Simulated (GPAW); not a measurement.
**Worked example: self-consistent single point of TlCl (Pm-3m, 2 atoms in the cell) in GPAW**

Method: PBE, GPAW PAW datasets PBE (gpaw-data 1.0.1) (plane waves; GPAW).

The input file:

```python
from ase import Atoms
from ase.units import GPa
from gpaw import GPAW

atoms = Atoms(['Tl', 'Cl'],
              cell=[[3.847831, 0.000000, 0.000000],
                    [0.000000, 3.847831, 0.000000],
                    [0.000000, 0.000000, 3.847831]],
              positions=[[0.000000, 0.000000, 0.000000],
                         [1.923915, 1.923915, 1.923915]],
              pbc=True)

calc = GPAW(mode={'name': 'pw', 'ecut': 600},
            xc='PBE',
            kpts={'size': (6, 6, 6), 'gamma': True},
            occupations={'name': 'fermi-dirac', 'width': 0.0},
            nbands=-8,
            convergence={'forces': 0.001, 'bands': -6},
            symmetry={'symmorphic': False, 'tolerance': 0.0005},
            maxiter=120)

atoms.calc = calc

energy = atoms.get_potential_energy()
print('Energy (eV):', round(energy, 6))
forces = atoms.get_forces()
print('Forces (eV/Ang):')
print(forces.round(5))
stress = atoms.get_stress()
print('Stress (GPa, Voigt):', (stress / GPa).round(4))
```

Log, with long lists cut:

```
Input parameters:
  convergence: {bands: -6,
                forces: 0.001}
  kpts: {gamma: True,
         size: (6, 6, 6)}
  maxiter: 120
  mode: {ecut: 600,
         name: pw}
  nbands: -8
  occupations: {name: fermi-dirac,
                width: 0.0}
  symmetry: {symmorphic: False,
             tolerance: 0.0005}
  xc: PBE

species:
  Tl:
    name: Thallium
    Z: 81.0
    valence: 13
    core: 68
    charge: 0.0
    file: Tl.PBE.gz

    # Using partial waves for Tl as LCAO basis

  Cl:
    name: Chlorine
    Z: 17.0
    valence: 7
    core: 10
    charge: 0.0
    file: Cl.PBE.gz

    # Using partial waves for Cl as LCAO basis

Reference energy: -562599.929667  # eV

Spin-paired calculation

Convergence criteria:
 Maximum [total energy] change in last 3 cyles: 0.0005 eV / valence electron
 Maximum integral of absolute [dens]ity change: 0.0001 electrons / valence electron
 Maximum integral of absolute [eigenst]ate change: 4e-08 eV^2 / valence electron
 Maximum change in the atomic [forces] across last 2 cycles: 0.001 eV/Ang OR
Maximum error relative to the maximum force is below inf
 Maximum number of scf [iter]ations: 120

Symmetries present (total): 48
Symmetries with fractional translations: 0
216 k-points: 6 x 6 x 6 Monkhorst-Pack grid + [1/12,1/12,1/12]
20 k-points in the irreducible part of the Brillouin zone
       k-points in crystal coordinates                weights
   0:     0.00000000    0.00000000    0.00000000          1/216
   1:     0.16666667    0.00000000    0.00000000          6/216
   2:     0.16666667    0.16666667    0.00000000         12/216
   [... 7 lines left out ...]
          ...
  19:     0.50000000    0.50000000    0.50000000          1/216

Wave functions: Plane wave expansion
  Cutoff energy: 600.000 eV
  Number of coefficients (min, max): 1880, 1935
  Pulay-stress correction: 0.000000 eV/Ang^3 (de/decut=0.000000)

Occupation numbers: # Zero width

Eigensolver

Densities:
  Coarse grid: 24*24*24 grid
  Fine grid: 48*48*48 grid
  Total Charge: 0.000000

Density mixing:
  Method: separate
  Backend: pulay
  Linear mixing parameter: 0.05
  old densities: 5
  Damping of long wavelength oscillations: 50

Hamiltonian:
  XC and Coulomb potentials evaluated on a 48*48*48 grid
  External potential:
    NoExternalPotential

XC parameters: PBE with 2 nearest neighbor stencil

Number of atoms: 2
Number of atomic orbitals: 13
Number of bands in calculation: 18
Number of valence electrons: 20
Bands to converge: 12

Density initialized from atomic densities
  13 bands from LCAO basis set
  5 bands from random numbers

Atomic positions and initial magnetic moments

Positions:
   0 Tl     0.000000    0.000000    0.000000    ( 0.0000,  0.0000,  0.0000)
   1 Cl     1.923915    1.923915    1.923915    ( 0.0000,  0.0000,  0.0000)

Unit cell:
           periodic     x           y           z      points  spacing
  1. axis:    yes    3.847831    0.000000    0.000000    24     0.1603
  2. axis:    yes    0.000000    3.847831    0.000000    24     0.1603
  3. axis:    yes    0.000000    0.000000    3.847831    24     0.1603

  Lengths:   3.847831   3.847831   3.847831
  Angles:   90.000000  90.000000  90.000000

Effective grid spacing dv^(1/3) = 0.1603

     iter     time        total  log10-change:
                         energy   eigst   dens  force
iter:   1 --:--:--    -6.602901   -0.04
iter:   2 --:--:--    -6.524030   -1.19  -1.31
iter:   3 --:--:--    -6.253837   -1.88  -1.35
iter:   4 --:--:--    -6.247636   -2.94  -1.65
iter:   5 --:--:--    -6.238762   -3.24  -1.73
iter:   6 --:--:--    -6.238254c  -4.41  -2.65
iter:   7 --:--:--    -6.239707c  -4.32  -2.72
iter:   8 --:--:--    -6.238348c  -3.99  -2.60
iter:   9 --:--:--    -6.238349c  -5.21  -3.40
iter:  10 --:--:--    -6.238351c  -6.38  -3.74
iter:  11 --:--:--    -6.238333c  -6.24  -3.70
iter:  12 --:--:--    -6.238324c  -5.93  -3.83
iter:  13 --:--:--    -6.238324c  -7.43c -4.27c
iter:  14 --:--:--    -6.238324c  -7.35  -4.17c
iter:  15 --:--:--    -6.238323c  -7.55c -4.21c -19.77c

Converged after 15 iterations.

Dipole moment: (-0.000004, -0.000004, -0.000004) |e|*Ang

Energy contributions relative to reference atoms: (reference = -562599.929667)

Kinetic:        +12.222605
Potential:      -12.735676
External:        +0.000000
XC:              -5.793091
Entropy (-ST):   +0.000000
Local:           +0.067838
SIC:             +0.000000
--------------------------
Free energy:     -6.238323
Extrapolated:    -6.238323

Showing only first 2 kpts
 Kpt  Band  Eigenvalues  Occupancy
  0     8      1.66764    2.00000
  0     9      1.66764    2.00000
  0    10     10.88244    0.00000
  0    11     10.88244    0.00000

  1     8      1.76761    2.00000
  1     9      1.89096    2.00000
  1    10      8.75535    0.00000
  1    11     10.57546    0.00000

Fermi level: 4.20169

Gap: 2.052 eV
Transition (v -> c):
  (s=0, k=10, n=9, [0.50, 0.00, 0.00]) -> (s=0, k=10, n=10, [0.50, 0.00, 0.00])
No difference between direct/indirect transitions
Energy (eV): -6.238323

Forces in eV/Ang:
  0 Tl   -0.00000    0.00000   -0.00000
  1 Cl    0.00000   -0.00000    0.00000

Stress tensor:
    -0.005271     0.000000     0.000000
     0.000000    -0.005271     0.000000
     0.000000     0.000000    -0.005271
Stress (GPa, Voigt): [-0.8444 -0.8444 -0.8444  0.      0.      0.    ]
```

The run converged in 15 iterations. GPAW prints stress with tension positive.

The starting cell comes from a database of computed structures (which also holds hypothetical and non-ambient phases and stackings), without a prior relaxation at this level. Its lattice was rescaled by a random factor within 2.5 % of one. Spin-orbit coupling is off.
